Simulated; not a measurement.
Consider a (001) superlattice of 6 double layers of AlSb and 6 of InP (both in the zinc blende type), in-plane lattice that of InP; the first cation plane of InP is replaced by that of AlSb, so both interfaces are alike; the cell holds Al7Sb6P6In5. Offsets are the edge of InP less that of AlSb.

Values marked by level come from PBE (plane waves to 420 eV, PAW); HSE06 (plane waves to 420 eV, PAW). Geometries and values that name no level are of the first. Scalar-relativistic, without spin–orbit coupling; with elements this heavy it can move edges by tenths of an eV. Its k-point mesh 6×6×1, Fermi–Dirac width 0.01 eV. HSE06 ran on meshes of its own (5×5×3, 5×5×4); its edges and gaps are taken over the mesh and over extra points off it, mostly where PBE has its edges.

### Question
Predict its period, gap and band alignment.

### Answer
```
Item                                                                                     Value
-----------------------------------------------------------------------  ---------------------
period                                                                                 36.79 Å
in-plane lattice vector                                                                4.215 Å
strain of bulk AlSb held on this lattice, in plane and along the normal  -4.25 %, then +3.82 %
PBE gap of the superlattice over the mesh and listed points off it                     0.54 eV
valence offset, InP less AlSb (PBE)                                                   -0.60 eV
conduction offset, InP less AlSb (PBE)                                                -1.04 eV
alignment (PBE)                                                          type III (broken gap)
valence offset, InP less AlSb (HSE06 edges on the PBE line-up)                        -0.64 eV
conduction offset, InP less AlSb (HSE06 edges on the PBE line-up)                     -0.86 eV
alignment (HSE06 edges on the PBE line-up)                                 type II (staggered)
```

The offsets and alignments compare the edges of the two bulk crystals on this lattice, without confinement. Confinement in the thin layers lets the superlattice keep a gap in PBE although the bulk edges are broken.
